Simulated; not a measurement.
Subject: the formation energy of the neutral Cu_Ge in Ge (diamond, Fd-3m). Reaction: 53 Ge (diamond) + Cu (fcc) → cell A.

Cell A: a supercell of 54 sites of Ge (diamond, Fd-3m) with Cu on a Ge site (4 Ge at 2.39 Å); an odd number of electrons; spin state with PBE: no moments, k-point mesh 2×2×2.
```
CELL_PARAMETERS angstrom
     12.22156     0.00000     0.00000
      6.11078    10.58418     0.00000
      6.11078     3.52806     9.97886
ATOMIC_POSITIONS crystal
  Ge 0.99987 0.99975 0.99990
  Ge 0.08335 0.08318 0.08336
  Ge 0.00047 0.00025 0.33312
  Ge 0.08334 0.08320 0.41707
  Ge 0.99987 0.99976 0.66744
  Ge 0.08380 0.08364 0.74976
  Ge 0.00043 0.33295 0.00045
  Ge 0.08333 0.41690 0.08336
  Ge 0.00044 0.33297 0.33313
  Ge 0.08597 0.41607 0.41623
  Ge 0.00050 0.33377 0.66635
  Ge 0.08587 0.41608 0.74878
  Ge 0.99990 0.66726 0.99989
  Ge 0.08378 0.74960 0.08383
  Ge 0.00047 0.66618 0.33395
  Ge 0.08589 0.74856 0.41627
  Ge 0.00044 0.66619 0.66638
  Ge 0.08377 0.74962 0.74976
  Ge 0.33311 0.00027 0.00045
  Ge 0.41705 0.08319 0.08335
  Ge 0.33310 0.00030 0.33311
  Ge 0.41624 0.08572 0.41626
  Ge 0.33392 0.00032 0.66636
  Ge 0.41621 0.08577 0.74873
  Ge 0.33310 0.33296 0.00048
  Ge 0.41624 0.41608 0.08592
  Ge 0.33706 0.33677 0.33699
  Cu 0.41684 0.41657 0.41685
  Ge 0.33690 0.33686 0.65626
  Ge 0.41619 0.41612 0.74878
  Ge 0.33392 0.66619 0.00054
  Ge 0.41625 0.74855 0.08596
  Ge 0.33695 0.65601 0.33706
  Ge 0.41624 0.74859 0.41626
  Ge 0.33390 0.66623 0.66637
  Ge 0.41692 0.74989 0.75010
  Ge 0.66742 0.99974 0.99988
  Ge 0.74974 0.08365 0.08380
  Ge 0.66635 0.00030 0.33393
  Ge 0.74875 0.08573 0.41620
  Ge 0.66633 0.00037 0.66631
  Ge 0.74973 0.08368 0.74974
  Ge 0.66635 0.33378 0.00047
  Ge 0.74877 0.41607 0.08588
  Ge 0.65625 0.33680 0.33690
  Ge 0.74871 0.41609 0.41622
  Ge 0.66631 0.33381 0.66634
  Ge 0.75006 0.41678 0.75004
  Ge 0.66636 0.66618 0.00048
  Ge 0.74977 0.74960 0.08378
  Ge 0.66635 0.66620 0.33391
  Ge 0.75005 0.74987 0.41697
  Ge 0.66675 0.66662 0.66680
  Ge 0.75001 0.74994 0.75006
```

Reference: Ge (diamond, Fd-3m), 54 atoms in the cell, the relaxed perfect crystal repeated, atoms not moved again, k-point mesh 2×2×2 on the run's own vectors.

Reference: Cu (fcc, Fm-3m), 1 atom in the cell; spin state with PBE: run without spin, k-point mesh 28×28×28 on the run's own vectors. Conventional cell: a = b = c = 3.6298 Å, α = β = γ = 90.00°.

All numbers come from an electronic-structure code, plane waves with PAW, the program's default PAW set, cutoff 420 eV. The structures are at rest with PBE, within the held lattices. Neutral cells; Fermi-Dirac smearing of at most 0.10 eV in the solids, energies taken to zero width. Larger cells are relaxed from a start prepared with the learned potential CHGNet till forces fall under 0.03 eV/Å, which some starts already meet. A dispersion term (D3(BJ), or D4 for r2SCAN) was computed beside these levels and is taken off wherever the name lacks it. Space groups of crystals are read within 0.01 Å. Nuclei at rest; no vibrational terms. The structures are the rest points that the relaxations reached, not proven lowest. Values are for these cell sizes. Mesh and cell size may move defect energies by 0.1 eV or more. Cell A has symmetry F-43m within 0.02 Å and got no random move, so less symmetric positions, which may lie lower, weren't tried.

Q: Estimate the value that PBE returns for this input.

A: 0.97 eV, for 53 Ge (diamond) + Cu (fcc) → cell A.
